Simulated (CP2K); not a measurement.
# Input and output of a self-consistent single point for GaAs (F-43m, 2 atoms in the cell) (CP2K)

Computed with PBE, GPW, DZVP-MOLOPT-SR-GTH basis, GTH-PBE potentials (GTH_POTENTIALS) run with CP2K 2026.2.

The input file:

```
&GLOBAL
  PROJECT gaas
  RUN_TYPE ENERGY_FORCE
  PRINT_LEVEL LOW
&END GLOBAL
&FORCE_EVAL
  METHOD Quickstep
  STRESS_TENSOR ANALYTICAL
  &DFT
    BASIS_SET_FILE_NAME BASIS_MOLOPT
    POTENTIAL_FILE_NAME GTH_POTENTIALS
    &QS
      METHOD GPW
      EPS_DEFAULT 1E-10
    &END QS
    &MGRID
      CUTOFF 600
      REL_CUTOFF 60
      NGRIDS 5
    &END MGRID
    &SCF
      SCF_GUESS ATOMIC
      EPS_SCF 1E-6
      MAX_SCF 100
      ADDED_MOS 4
      &DIAGONALIZATION
        ALGORITHM STANDARD
      &END DIAGONALIZATION
      &MIXING
        METHOD BROYDEN_MIXING
        ALPHA 0.3
        NBUFFER 10
        BETA 1
      &END MIXING
      &SMEAR ON
        METHOD GAUSSIAN
        SIGMA [eV] 0.2
      &END SMEAR
    &END SCF
    &KPOINTS
      SCHEME MONKHORST-PACK 7 7 7
    &END KPOINTS
    &XC
      &XC_FUNCTIONAL PBE
      &END XC_FUNCTIONAL
    &END XC
    &PRINT
      &MO
        EIGENVALUES T
        OCCUPATION_NUMBERS T
        NDIGITS 8
        FILENAME mo
        &EACH
          QS_SCF 0
        &END EACH
        ADD_LAST NUMERIC
      &END MO
      &MULLIKEN OFF
      &END MULLIKEN
    &END PRINT
  &END DFT
  &SUBSYS
    &CELL
      ABC 4.15015700 4.15015641 4.15015671
      ALPHA_BETA_GAMMA 60.00000458 60.00000567 60.00000327
      PERIODIC XYZ
    &END CELL
    &COORD
      Ga       0.00000000     0.00000000     0.00000000
      As       2.07507825     1.19804700     0.84714725
    &END COORD
    &KIND Ga
      BASIS_SET DZVP-MOLOPT-SR-GTH-q13
      POTENTIAL GTH-PBE-q13
    &END KIND
    &KIND As
      BASIS_SET DZVP-MOLOPT-SR-GTH-q5
      POTENTIAL GTH-PBE-q5
    &END KIND
  &END SUBSYS
  &PRINT
    &FORCES ON
    &END FORCES
    &STRESS_TENSOR ON
    &END STRESS_TENSOR
  &END PRINT
&END FORCE_EVAL
```

Output (repeated stretches shortened):

```
 GLOBAL| Method name                                                        CP2K
 GLOBAL| Project name                                                       gaas
 GLOBAL| Run type                                                   ENERGY_FORCE

 TOTAL NUMBERS AND MAXIMUM NUMBERS

  Total number of            - Atomic kinds:                                   2
                             - Atoms:                                          2
                             - Shell sets:                                     2
                             - Shells:                                        12
                             - Primitive Cartesian functions:                 10
                             - Cartesian basis functions:                     44
                             - Spherical basis functions:                     38

  Maximum angular momentum of the orbital basis functions:                     3

 SCF PARAMETERS         Density guess:                                    ATOMIC
                        max_scf:                                             100
                        max_diis:                                              4
                        eps_scf:                                        1.00E-06
                        eps_diis:                                       1.00E-01
                        eps_eigval:                                     1.00E-05
                        level_shift [a.u.]:                             0.000000
                        added MOs                                         4    0
                        Mixing method:                            BROYDEN_MIXING
                                                charge density mixing in g-space
                        Smear method:                                   GAUSSIAN
                        Smearing width (sigma) [a.u.]:                  7.35E-03
                        Accuracy threshold:                             1.00E-10
                        No outer SCF

 Extrapolation method: initial_guess

 Number of electrons:                                                         18
 Number of occupied orbitals:                                                  9
 Number of molecular orbitals:                                                13

 Number of orbital functions:                                                 38
 Number of independent orbital functions:                                     38

 SCF WAVEFUNCTION OPTIMIZATION

  Step     Update method      Time    Convergence         Total energy    Change
     1 NoMix/Diag. 0.30E+00      -     1.07368062       -80.9668260158 -8.10E+01
     2 Broy./Diag. 0.30E+00      -     0.04567772       -80.9098592563  5.70E-02
     3 Broy./Diag. 0.30E+00      -     0.09552152       -80.8933967819  1.65E-02
     4 Broy./Diag. 0.30E+00      -     0.01160464       -80.9087624808 -1.54E-02
     5 Broy./Diag. 0.30E+00      -     0.00383832       -80.9223107068 -1.35E-02
     6 Broy./Diag. 0.30E+00      -     0.00230365       -80.9200585231  2.25E-03
     7 Broy./Diag. 0.30E+00      -     0.00101830       -80.9196074431  4.51E-04
     8 Broy./Diag. 0.30E+00      -     0.00034534       -80.9226230110 -3.02E-03
     9 Broy./Diag. 0.30E+00      -     0.00001915       -80.9235737897 -9.51E-04
    10 Broy./Diag. 0.30E+00      -     0.00000742       -80.9236220194 -4.82E-05
    11 Broy./Diag. 0.30E+00      -     0.00000932       -80.9235989695  2.30E-05
    12 Broy./Diag. 0.30E+00      -     0.00000146       -80.9235953558  3.61E-06
    13 Broy./Diag. 0.30E+00      -     0.00000063       -80.9235920705  3.29E-06

  *** SCF run converged in    13 steps ***

  Electronic density on regular grids:        -17.9999999627        0.0000000373
  Core density on regular grids:               17.9999999978       -0.0000000022
  Total charge density on r-space grids:        0.0000000351
  Total charge density g-space grids:           0.0000000351

  Overlap energy of the core charge distribution:               0.00000000097218
  Self energy of the core charge distribution:               -110.85616758366727
  Core Hamiltonian energy:                                     32.21911070584239
  Hartree energy:                                               9.47420769675303
  Exchange-correlation energy:                                -11.76069846530152
  Smearing free energy correction:                             -0.00004442512119
  Fermi energy:                                                 0.12359219294426

  Total energy:                                               -80.92359207051248
  Total energy (extrapolated to sigma->0):                    -80.92356985795189

 ENERGY| Total FORCE_EVAL ( QS ) energy [hartree]            -80.923591143847091

 FORCES| Atomic forces [hartree/bohr]
 FORCES|   Atom     x               y               z               |f|
 FORCES|      1 -1.35256831E-06 -7.57284219E-07 -5.39668634E-07   1.64139046E-06
 FORCES|      2  1.41962272E-06  7.96008846E-07  5.67034549E-07   1.72351006E-06
 FORCES| Sum     6.70544121E-08  3.87246267E-08  2.73659159E-08
 FORCES| Total atomic force                                       8.21266354E-08

 STRESS| Analytical stress tensor [bar]
 STRESS|                        x                   y                   z
 STRESS|      x       -2.67119170505E+04   1.04737172501E+01   7.40608805391E+00
 STRESS|      y        1.04737172501E+01  -2.67237753616E+04   4.23062835657E+00
 STRESS|      z        7.40608805391E+00   4.23062835657E+00  -2.67268904378E+04
 STRESS| 1/3 Trace                                            -2.67208609499E+04
```

The run converged in 13 iterations.

The starting cell comes from a database of computed structures (which also holds hypothetical and non-ambient phases and stackings), without a prior relaxation at this level. Its lattice was rescaled by a random factor within 2.5 % of one. Values carry the incompleteness of an atom-centred basis. The run gives no clean gap (levels at the Fermi energy touch, overlap or are partly filled at this smearing), which alone does not show that the compound is a metal.
